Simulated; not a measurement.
The reference is NbN in the rock salt structure (space group Fm-3m, No. 225; a = 4.4112 Å).

Computed with an electronic-structure code, r2SCAN, PAW, cutoff 500 eV, no spin-orbit coupling.

Base values:

```
Property               Value
-------------------  -------
Lattice parameter a  4.411 Å
```

Modification: hydrostatic tension (pressure −2 GPa).

Question: Estimate the effect on the lattice parameter a.

Answer: The lattice parameter a grows by 0.0093 Å (4.411 Å → 4.421 Å).

Load acts through the strain it causes; cell and atoms are relaxed under it. Stability against distortions was not tested. All final runs are without spin polarisation.
